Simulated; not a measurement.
Unnamed-code run on SiO2 (C222_1, 12 atoms in the cell): self-consistent single point.

Method: PBE0, default PAW files made with PBE (plane waves; the unnamed code).

```yaml
crystal:
  lattice:
    - [2.48693, -4.50315, 0.00000]
    - [2.48693, 4.50315, 0.00000]
    - [0.00000, 0.00000, 8.13569]
  atoms:
    - { symbol: Si, position: [0.42524, 0.75950, 0.56264] }
    - { symbol: Si, position: [0.57476, 0.24050, 0.06264] }
    - { symbol: Si, position: [0.75950, 0.42524, 0.43736] }
    - { symbol: Si, position: [0.24050, 0.57476, 0.93736] }
    - { symbol: O, position: [0.12525, 0.64033, 0.45157] }
    - { symbol: O, position: [0.87475, 0.35967, 0.95157] }
    - { symbol: O, position: [0.64033, 0.12525, 0.54843] }
    - { symbol: O, position: [0.35967, 0.87475, 0.04843] }
    - { symbol: O, position: [0.67027, 0.32973, 0.25000] }
    - { symbol: O, position: [0.32973, 0.67027, 0.75000] }
    - { symbol: O, position: [0.38920, 0.38920, 0.00000] }
    - { symbol: O, position: [0.61080, 0.61080, 0.50000] }
```

Reference input (self-consistent single point, DFT, PBE0, plane waves, default PAW files made with PBE): basis.ecutwfc = 420 eV; kpoints.mp_grid.grid = 4 4 2; hamiltonian.xc = pbe0; hamiltonian.pseudopotentials = {kind: paw} (the program's default PAW files); scf.occupations.method = fixed. This run's input differs from it in these lines:

Unnamed-code input:
```diff
@@ -20,3 +20,3 @@
 basis:
-  ecutwfc: 420.0 eV
+  ecutwfc: 335.0 eV
 kpoints:
```

Log, with long lists cut:

```
   [... inner SCF lines left out ...]
SCF 1 stopped early in 3 iterations: F = -7094.904998 eV  dr2 = 7.61e-4
Functional: x = 0.75 pbe(κ = 0.804, μ = 0.2195149727645171) + 0.25 exact, c = pbe(β = 0.06672455060314922)
Exchange kernel: α = 0.2500, full range, Wigner–Seitz truncation, v(0) = 11131.9457 eV·Å³, q-mesh 4×4×2, nearest image of the exchange supercell L = 16.27 Å, …
SCF 2 stopped early in 6 iterations: F = -7098.029028 eV  dr2 = 2.96e-6
hybrid outer 1: dexx = +2.584e-2 eV, tail = 4.23e-5 eV
Exchange kernel: α = 0.2500, full range, Wigner–Seitz truncation, v(0) = 11131.9457 eV·Å³, q-mesh 4×4×2, nearest image of the exchange supercell L = 16.27 Å, …
SCF 3 converged in 4 iterations: F = -7098.029401 eV  dr2 = 4.98e-9
hybrid outer 2: dexx = +9.672e-7 eV, tail = 2.16e-8 eV, Δε = 1.02e-3 eV (about 2.55e-5 eV left of the loop's levels), ΔF = 2.37e-3 eV/Å (tail 2.49e-4)
the search or the solves at the SCF's close seem to have found levels that the self-consistency loop had missed (the run counts 2) …
hybrid SCF converged: 2 outer / 10 inner (+3 warm-up), last move |dexx| = 9.67e-7 eV, tail = 2.16e-8 eV
Stability not checked (fock_operator)
Free energy (F): -7098.029401 eV
Frozen-core exchange: fock
Internal energy: -7098.029401 eV  (E = F + TS)
E sigma→0 (E₀):  -7098.029401 eV
Fermi energy:    -0.715777 eV
--- Forces (eV/Å), atoms counted from 1 ---
   [... lines left out ...]
  atom  12  O      0.02715146    -0.00000000     0.00000000
--- Stress (GPa, compression-positive) ---
        2.918708       0.000000      -0.000000
        0.000000       3.100342       0.000000
       -0.000000       0.000000       3.073973
  P = ⅓ Tr σ = 3.0310 GPa (30.310 kbar)
  The stress holds the Pulay correction. Without it, at fixed plane waves, as pw.x and ABINIT print it: P = -4.2015 GPa
```

The run converged, with 13 iterations in all over 3 SCF loops. Against the reference run the free energy rises by 86.7 meV/atom, the pressure goes from 3.18 to 3.03 GPa, the largest force goes from 0.159 to 0.151 eV/Å and the gap on the mesh goes from 8.119 to 8.105 eV.

The starting cell comes from a database of computed structures (which also holds hypothetical and non-ambient phases and stackings), without a prior relaxation at this level. Its lattice was rescaled by a random factor within 2.5 % of one. The unnamed code's pressure includes its estimate of the finite-basis (Pulay) stress. Without the estimate this run gives -4.20 GPa. The cutoff lies below the one recommended for these files.

Cost on one core of a shared machine: roughly 2 min.
